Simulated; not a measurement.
## Cubic perovskite CsPbI3 (cubic high-temperature phase): formation enthalpy by level of theory

No measured value is used here.

| level (code) | value (eV/atom) |
|---|---|
| LDA | [?] |
| PBE | -1.018 |
| PBEsol | -0.971 |
| revPBE | -1.027 |
| RPBE | -1.034 |
| PBE-D3(BJ) | [?] |
| PBEsol-D3(BJ) | [?] |
| rVV10 | -0.976 |
| r²SCAN | -1.168 |
| r²SCAN-D4 | -1.151 |
| r²SCAN+rVV10 | [?] |
| HSE06 | -1.114 |

Problem. Some entries are withheld; supply them.

Solution. 
- LDA, value (eV/atom): -0.946
- PBE-D3(BJ), value (eV/atom): -0.987
- PBEsol-D3(BJ), value (eV/atom): -0.921
- r²SCAN+rVV10, value (eV/atom): -1.136

Density-functional levels without +SOC have no spin–orbit coupling, which shifts binding energies of heavy elements. LDA, PBE, PBEsol, revPBE, RPBE, PBE-D3(BJ), PBEsol-D3(BJ), rVV10, r²SCAN, r²SCAN-D4, r²SCAN+rVV10, HSE06: the relaxation could not lower the start's symmetry, so the cell can be a saddle point above a distorted one. PBE, revPBE, RPBE: an element that serves as reference has a cell well above its measured volume. revPBE, RPBE: the cell is over a tenth larger than the published one: the level's own overestimate first of all, though another phase or state, or a fault of the published cell, is possible. Each level is taken at its own relaxed cell. Cutoffs and k meshes differ between the levels. The program's density-functional and Hartree–Fock values are scalar-relativistic unless marked +SOC, with PAW data made under PBE.
